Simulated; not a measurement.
## MnSi: uniaxial strain ε_xx = +1.10 %

Consider MnSi (space group P2_13, No. 198; a = 4.557 Å; ferromagnetic). Axes: x, y, z lie along the cube axes.

Perturbation: the cell is stretched by 1.10 % along x with no lateral relaxation; the atoms relax in the strained cell.

Calculations: r2SCAN (PAW, spin-orbit coupling left out). Settings: 10×10×10 k-points, 0.05 eV Fermi–Dirac smearing.

The volume per atom increases by 0.13 Å³ (11.83 Å³ → 11.96 Å³) and the space group becomes P2_12_12_1 (No. 19) (base: P2_13 (No. 198)). The shortest interatomic distance grows by 0.007 Å (2.319 Å → 2.326 Å) and the pressure (mean of the normal stresses, compression positive) goes from zero to -2.0 GPa. The band gap is still zero and the magnetic state remains ferromagnetic. The largest site moment hardly moves (2.19 μB → 2.21 μB) and the stress (xx, yy, zz, yz, xz, xy; compression positive) amounts to (-3.7, -1.1, -1.1, 0.0, 0.0, 0.0) GPa (rough).

Cost of the whole job for the changed cell (relaxation, final SCF and bands): very roughly 29 core-minutes.

Other magnetic orders, which the real material may have, were not ruled out. Without a gap, meshes like the base's 10×10×10 leave anisotropic stresses uncertain by several tenths of a GPa, and small strain energies with them. No phonon test of stability was made.
